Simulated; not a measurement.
Effect of S → Pb on PtS2

The reference is PtS2 in the CdI2 type structure (space group P-3m1, No. 164; a = 3.559 Å, c = 4.385 Å; layered).

Modification: every S is replaced by Pb, then cell and atoms are relaxed.

Calculations: PBEsol-D3(BJ) (PAW, spin-orbit coupling left out), earlier PAW set. Γ-centred 14×14×8 mesh, Fermi–Dirac width 0.05 eV, for the changed cell.

The volume per atom rises by 8.046 Å³, from 16.04 Å³ to 24.08 Å³ and the density rises by 5.06 g/cm³, from 8.95 g/cm³ to 14.01 g/cm³. The lattice parameter a goes up by 0.161 Å (3.559 Å → 3.720 Å) and the c/a ratio increases by 0.389 to 1.621. The space group is still P-3m1 (No. 164) and the band gap remains zero.

Final structure:

```yaml
crystal:
  lattice:
    - [3.71984, 0.00000, 0.00000]
    - [-1.85992, 3.22147, 0.00000]
    - [0.00000, 0.00000, 6.02870]
  atoms:
    - { symbol: Pt, position: [0.00000, 0.00000, 0.00000] }
    - { symbol: Pb, position: [0.66667, 0.33333, 0.28557] }
    - { symbol: Pb, position: [0.33333, 0.66667, 0.71443] }
```

Stability against distortions was not tested. As relaxed here, PtPb2 is a hypothetical phase, not in the database extracts checked. The final runs are not spin-polarised. PtPb2 changed shape or symmetry markedly on relaxing and may have left the parent's structure type. Real PtS2 is a semiconductor with a clearly longer c axis. PBEsol-D3(BJ) pulls its layers too close together here and gives no gap, so the rises in volume and c/a are overstated.
